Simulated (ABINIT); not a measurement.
Input and output of a self-consistent single point for ZnSnP2 (I-42d, 8 atoms in the cell) (ABINIT)

Computed with PBE, PAW (JTH v2.0 PBE PAW) (plane waves; ABINIT).

This input was run:

```
# ZnSnP2, JTH v2.0 PBE PAW
pp_dirpath "./"
pseudos "Zn.GGA_PBE-JTH.xml, Sn.GGA_PBE-JTH.xml, P.GGA_PBE-JTH.xml"
acell 13.2269539006 13.2269539006 13.2269539006
rprim
        -0.4075422109    0.4075422109    0.8172017454
         0.4075422109   -0.4075422109    0.8172017454
         0.4075422109    0.4075422109   -0.8172017454
natom 8
ntypat 3
znucl 30 50 15
typat 1 1 2 2 3 3 3 3
xcart
         0.0000000000    5.3905420363    5.4045449068
         0.0000000000    0.0000000000    0.0000000000
         5.3905420363    0.0000000000    5.4045449068
         0.0000000000    0.0000000000   10.8090898137
         2.4647714407    2.6952710181    2.7022724534
        -2.6952710181    2.9257705956    8.1068173603
         2.9257705956    2.6952710181   13.5113622671
         8.0858130544    2.4647714407   -2.7022724534
ecut 60 Ry
pawecutdg 120 Ry
pawxcdev 0
occopt 1
nband 40
kptopt 1
ngkpt 4 4 4
nshiftk 1
shiftk 0 0 0
nstep 50
toldfe 1.0e-09
diemac 4
prtwf 0
prtden 0
prtvol 1
enunit 2
```

Output, abridged:

```
 Symmetries : space group I-4 2 d (#122); Bravais tI (body-center tetrag.)

 -outvars: echo values of preprocessed input variables --------
            acell      1.3226953901E+01  1.3226953901E+01  1.3226953901E+01 Bohr
           diemac      4.00000000E+00
             ecut      3.00000000E+01 Hartree
           enunit           2
              ixc     -101130
         kptrlatt        4    0    0      0    4    0      0    0    4
          kptrlen      4.31243363E+01
            natom           8
            nband          40
            ngfft          72      72      72
          ngfftdg          96      96      96
             nkpt          13
            nstep          50
             nsym           8
           ntypat           3
        pawecutdg      6.00000000E+01 Hartree
         pawxcdev           0
            rprim     -4.0754221090E-01  4.0754221090E-01  8.1720174540E-01
                       4.0754221090E-01 -4.0754221090E-01  8.1720174540E-01
                       4.0754221090E-01  4.0754221090E-01 -8.1720174540E-01
          spgroup         122
           toldfe      1.00000000E-09 Hartree
            typat      1  1  2  2  3  3  3  3
           useylm           1
             xred      7.5000000000E-01  2.5000000000E-01  5.0000000001E-01
                       4.7942205761E-12 -3.4191052767E-12  8.2133189139E-12
                       2.5000000000E-01  7.5000000000E-01  5.0000000001E-01
                       5.0000000000E-01  5.0000000000E-01  8.2133050361E-12
                       3.7500000000E-01  3.5362000000E-01  4.7862000001E-01
                       6.4638000000E-01  1.2500000000E-01  2.1380000007E-02
                       8.7500000000E-01  8.9638000000E-01  5.2138000001E-01
                       1.0362000001E-01  6.2500000000E-01  9.7862000001E-01
            znucl       30.00000   50.00000   15.00000

== DATASET  1 ==================================================================

 Real(R)+Recip(G) space primitive vectors, cartesian coordinates (Bohr,Bohr^-1):
 R(1)= -5.3905420  5.3905420 10.8090898  G(1)=  0.0000000  0.0927551  0.0462574
 R(2)=  5.3905420 -5.3905420 10.8090898  G(2)=  0.0927551  0.0000000  0.0462574
 R(3)=  5.3905420  5.3905420-10.8090898  G(3)=  0.0927551  0.0927551  0.0000000
 Unit cell volume ucvol=  1.2563597E+03 bohr^3
 Angles (23,13,12)=  1.31898933E+02  1.31898933E+02  7.03886983E+01 degrees

 Coarse grid specifications (used for wave-functions):

 getcut: wavevector=  0.0000  0.0000  0.0000  ngfft=  72  72  72
         ecut(hartree)=     30.000   => boxcut(ratio)=   2.20774

 Fine grid specifications (used for densities):

 getcut: wavevector=  0.0000  0.0000  0.0000  ngfft=  96  96  96
         ecut(hartree)=     60.000   => boxcut(ratio)=   2.08148

   5.01918485E+03                                ecore*ucvol(ha*bohr**3)

_setup2: Arith. and geom. avg. npw (full set) are    9863.234    9863.226

--- !BeginCycle
solver: {iscf: 17, nstep: 50, nline: 4, wfoptalg: 10, }
tolerances: {toldfe: 1.00E-09, }
...

     iter   Etot(hartree)      deltaE(h)  residm     nres2
 ETOT  1  -291.38077884527    -2.914E+02 8.270E+00 2.119E+01
 ETOT  2  -294.82617754898    -3.445E+00 7.952E-02 3.307E+01
 ETOT  3  -294.79170524886     3.447E-02 5.600E-02 1.081E+01
 ETOT  4  -294.77804665592     1.366E-02 1.966E-02 5.572E+00
 ETOT  5  -294.77609266364     1.954E-03 2.473E-02 1.460E+00
 ETOT  6  -294.78000268063    -3.910E-03 5.760E-03 2.389E-01
   [... 6 lines left out ...]
 ETOT 13  -294.78000300171    -2.801E-07 4.013E-04 9.017E-06
 ETOT 14  -294.78000304144    -3.973E-08 1.644E-04 1.310E-06
 ETOT 15  -294.78000304779    -6.351E-09 3.205E-04 4.058E-07
 ETOT 16  -294.78000304873    -9.472E-10 1.338E-04 8.510E-08
 ETOT 17  -294.78000304877    -3.985E-11 2.520E-04 1.060E-08

 At SCF step   17, etot is converged :
  for the second time, diff in etot=  3.985E-11 < toldfe=  1.000E-09

 Cartesian components of stress tensor (hartree/bohr^3)
  sigma(1 1)=  5.60253563E-06  sigma(3 2)=  0.00000000E+00
  sigma(2 2)=  5.60253563E-06  sigma(3 1)=  0.00000000E+00
  sigma(3 3)=  6.54461203E-06  sigma(2 1)=  0.00000000E+00

 ----iterations are completed or convergence reached----

 reduced coordinates (array xred) for    8 atoms
       0.750000000005      0.249999999997      0.500000000008
       0.000000000005     -0.000000000003      0.000000000008
       0.250000000005      0.749999999997      0.500000000008
       0.500000000005      0.499999999997      0.000000000008
       0.375000000005      0.353619999998      0.478620000010
       0.646380000003      0.124999999997      0.021380000007
       0.875000000005      0.896379999995      0.521380000007
       0.103620000006      0.624999999997      0.978620000010
 cartesian forces (eV/Angstrom) at end:
    1      0.00000000000000    -0.00000000000000    -0.00000000000000
    2     -0.00000000000000    -0.00000000000000    -0.00000000000000
    3      0.00000000000000    -0.00000000000000    -0.00000000000000
    4     -0.00000000000000    -0.00000000000000    -0.00000000000000
    5     -0.04115853096397     0.00000000000000     0.00000000000000
    6     -0.00000000000000     0.04115853096397    -0.00000000000000
    7      0.04115853096397    -0.00000000000000    -0.00000000000000
    8     -0.00000000000000    -0.04115853096397    -0.00000000000000
 frms,max,avg= 1.6802900E-02 4.1158531E-02   0.000E+00  0.000E+00  0.000E+00 e/A
 length scales= 13.226953900600 13.226953900600 13.226953900600 bohr
              =  6.999402543268  6.999402543268  6.999402543268 angstroms
 Fermi (or HOMO) energy (hartree) =   0.20262   Average Vxc (hartree)=  -0.33948
 Eigenvalues (hartree) for nkpt=  13  k points:
 kpt#   1, nband= 40, wtk=  0.01563, kpt=  0.0000  0.0000  0.0000 (reduced coord)
  -0.58867   -0.58867   -0.58865   -0.58802   -0.58768   -0.58768   -0.58672   -0.58660
  -0.58641   -0.58630   -0.24231   -0.15881   -0.15797   -0.15797   -0.08119   -0.04400
  -0.04395   -0.04395   -0.04049   -0.03996   -0.03786   -0.03494   -0.03269   -0.03175
  -0.03175   -0.02453    0.02157    0.07517    0.07517    0.08060    0.08276    0.11464
   0.11464    0.20260    0.20262    0.20262    0.22742    0.25682    0.26298    0.32561
 prteigrs : prtvol=0 or 1, do not print more k-points.

 Fermi (or HOMO) energy (eV) =   5.51363   Average Vxc (eV)=  -9.23770
 Eigenvalues (   eV  ) for nkpt=  13  k points:
 kpt#   1, nband= 40, wtk=  0.01563, kpt=  0.0000  0.0000  0.0000 (reduced coord)
 -16.01858  -16.01858  -16.01806  -16.00094  -15.99150  -15.99150  -15.96557  -15.96233
 -15.95710  -15.95397   -6.59369   -4.32139   -4.29846   -4.29846   -2.20937   -1.19743
  -1.19602   -1.19602   -1.10186   -1.08733   -1.03028   -0.95075   -0.88941   -0.86394
  -0.86394   -0.66754    0.58706    2.04557    2.04557    2.19335    2.25188    3.11940
   3.11940    5.51315    5.51363    5.51363    6.18838    6.98842    7.15596    8.86024
 prteigrs : prtvol=0 or 1, do not print more k-points.

--- !EnergyTerms
comment             : Components of total free energy in Hartree
kinetic             :  4.64295780888855E+01
hartree             :  1.01276874545573E+02
xc                  : -2.61904224398014E+01
Ewald energy        : -1.84816131462868E+02
psp_core            :  3.99502222114295E+00
local_psp           : -3.06595537737592E+02
spherical_terms     :  7.11206260791095E+01
total_energy        : -2.94779990705550E+02
total_energy_eV     : -8.02137148133596E+03
...

-Cartesian components of stress tensor (GPa)         [Pressure= -1.7407E-01 GPa]
- sigma(1 1)=  1.64832261E-01  sigma(3 2)=  0.00000000E+00
- sigma(2 2)=  1.64832261E-01  sigma(3 1)=  0.00000000E+00
- sigma(3 3)=  1.92549101E-01  sigma(2 1)=  0.00000000E+00

 Calculation completed.
```

The run converged in 17 iterations.

The starting cell comes from a database of computed structures (which also holds hypothetical and non-ambient phases and stackings), without a prior relaxation at this level. Its lattice was rescaled by a random factor within 2.5 % of one.

Cost on one core of a shared machine: roughly 20 min.
